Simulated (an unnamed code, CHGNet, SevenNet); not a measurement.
## Lattice constant a of LaF₃ (P6₃/mmc, No. 194, 8 atoms in the cell; start mp-8354; a measured phase of this formula has another space group) at several levels of theory

No measured value is used here.

| level (code) | value (Å) |
|---|---|
| CHGNet 0.3.0 | 4.192 |
| SevenNet-0 | 4.189 |
| SevenNet-l3i5 | 4.192 |
| LDA (unnamed code) | 4.076 |
| PBE (unnamed code) | 4.198 |
| PBEsol (unnamed code) | (withheld) |
| PBE-D3(BJ) (unnamed code) | 4.174 |
| PBE-D4 (unnamed code) | 4.176 |
| r²SCAN (unnamed code) | (withheld) |
| r²SCAN-D4 (unnamed code) | 4.151 |
| r²SCAN+rVV10 (unnamed code) | (withheld) |

Complete the blanks.


- PBEsol (unnamed code), value (Å): 4.129
- r²SCAN (unnamed code), value (Å): 4.159
- r²SCAN+rVV10 (unnamed code), value (Å): 4.143

CHGNet 0.3.0, SevenNet-0, SevenNet-l3i5, LDA, PBE, PBEsol, PBE-D3(BJ), PBE-D4, r²SCAN, r²SCAN-D4, r²SCAN+rVV10: the relaxation could not lower the start's symmetry, so the cell can be a saddle point above a distorted one. The unnamed code's density-functional and Hartree–Fock values are scalar-relativistic unless marked +SOC, with PAW data made under PBE.

Machine-learned potentials (CHGNet 0.3.0, SevenNet-0, SevenNet-l3i5) are trained on DFT data: a solid inside that data is no test of them.

A start named mp-… is a Materials Project structure, which need not be a measured phase.
